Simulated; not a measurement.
**CoSi, response to strain**

The parent structure is CoSi (space group P2_13, No. 198; a = 4.3827 Å; non-magnetic). Axes: x, y, z lie along the cube axes.

Strains are applied to the cell and any free atomic positions relax; under biaxial strain the out-of-plane vector relaxes too.

Calculations: DFT with r2SCAN, PAW potentials and a 500 eV plane-wave cutoff, no spin-orbit coupling, earlier PAW set.

Notes on the quantities. pressure: mean of the normal stresses, compression positive.

```json
[
 {"change": "base", "space group": "P2_13 (No. 198)", "volume per atom": "10.52 Å³", "pressure": "0.0 GPa"},
 {"change": "biaxial strain −1.04 %, plane normal [111], relaxed out of plane", "space group": "R3 (No. 146)", "volume per atom": "10.39 Å³", "pressure": "3.4 GPa"},
 {"change": "uniaxial strain ε_xx = −5.35 %", "space group": "P2_12_12_1 (No. 19)", "volume per atom": "9.96 Å³", "pressure": "16.3 GPa"},
 {"change": "uniaxial strain ε_xx = +3.67 %", "space group": "P2_12_12_1 (No. 19)", "volume per atom": "10.91 Å³", "pressure": "-7.7 GPa"},
 {"change": "uniaxial strain ε_zz = +2.59 %", "space group": "P2_12_12_1 (No. 19)", "volume per atom": "10.80 Å³", "pressure": "-5.7 GPa"},
 {"change": "tensor shear ε_yz = −2.32 %", "space group": "P2_1 (No. 4)", "volume per atom": "10.52 Å³", "pressure": "0.4 GPa"},
 {"change": "tensor shear ε_xz = −2.70 %", "space group": "P2_1 (No. 4)", "volume per atom": "10.52 Å³", "pressure": "[?]"}
]
```

Task: Complete the table.

Result: 
- tensor shear ε_xz = −2.70 %, pressure: 0.5 GPa

Whether these cells are dynamically stable was not tested. Seeded moments were not kept for the base. The final runs are not spin-polarised.
